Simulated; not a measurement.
How the band gap of tetragonal HfO₂ (model structure) moves with the method

No measured value is used here.

```
level (code)     value (eV)  cell (Å³/atom)
---------------  ----------  --------------
LDA              ?           10.64
PBE           4.67           11.40
PBEsol        4.57           10.95
r²SCAN        5.27           11.09
HSE06            ?           11.05
PBE0          7.13           11.09
```

Problem. Fill in the missing entries.

Solution. 
- LDA, value (eV): 4.48
- HSE06, value (eV): 6.33

Computed values are for a static lattice. Levels without +SOC have no spin–orbit coupling; where heavier elements are present it shifts gaps, mostly down, and can invert bands.  LDA, PBE, PBEsol, r²SCAN, HSE06, PBE0: the gap is read on the k mesh or supercell of the run alone and can be too large. Values are at the level's own equilibrium cell; PBE0 at the r²SCAN cell. K meshes differ between the levels. The program's density-functional and Hartree–Fock values are scalar-relativistic unless marked +SOC, with PAW data made under PBE.

A model structure was made by putting elements into a prototype or built by hand; it is no filed structure, need not be a known phase, and can be a saddle point held by its symmetry.
